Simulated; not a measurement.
## Response to strain in NaF

The reference is NaF in the rock salt structure (space group Fm-3m, No. 225; a = 4.7012 Å). Axes: x, y, z lie along the cube axes.

Strains are applied to the cell and any free atomic positions relax.

Computed with an electronic-structure code, PBE, PAW, cutoff 420 eV, scalar-relativistic without spin-orbit coupling.

Notes on the quantities. energy relative to the base: free energy F.

| case | band gap | energy relative to the base | volume per atom |
|---|---|---|---|
| base | 6.09 eV | 0 meV/atom | 12.99 Å³ |
| tensor shear ε_xy = +0.57 % | 6.07 eV | +0.1 meV/atom | 12.99 Å³ |
| tensor shear ε_xy = +0.29 % | 6.08 eV | 0.0 meV/atom | 12.99 Å³ |
| tensor shear ε_xy = +1.14 % | 6.06 eV | +0.6 meV/atom | 12.99 Å³ |
| tensor shear ε_xy = +1.43 % | 6.05 eV | +0.9 meV/atom | 12.98 Å³ |
| tensor shear ε_xy = +2.00 % | 6.03 eV | +1.8 meV/atom | 12.98 Å³ |
| tensor shear ε_xy = +1.71 % | 6.04 eV | +1.3 meV/atom | 12.98 Å³ |
| tensor shear ε_xy = +0.86 % | 6.06 eV | +0.3 meV/atom | 12.99 Å³ |

Whether these cells are dynamically stable was not tested.
